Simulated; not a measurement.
**KZnF3: response to strain**

Take KZnF₃ in the cubic perovskite structure (space group Pm-3m, No. 221; a = 4.127 Å) as the base. Axes: x, y, z lie along the cube axes.

Strains are applied to the cell and any free atomic positions relax; under biaxial strain the out-of-plane vector relaxes too.

Computed with PBE/PAW, scalar-relativistic without spin-orbit coupling.

Notes on the quantities. energy relative to the base: free energy F.

```csv
"biaxial strain, plane normal [001], relaxed out of plane (%)",energy relative to the base (meV/atom)
0,0.0
0.6,0.4
1.2,1.5
1.8,3.3
2.4,?
3,8.9
```

Fit ΔE = Aε² + Bε³ (ε in %) to the rows shown and predict the withheld row.

Least squares on the printed values gives A = 1.07 and B = -0.027 meV/atom (largest residual 0.0 meV/atom); this predicts 5.8 meV/atom, and the run gives 5.8 meV/atom, in agreement.

Whether these cells are dynamically stable was not tested. Many cubic perovskites are stable only at high temperature; tilts and polar distortions were not tested.
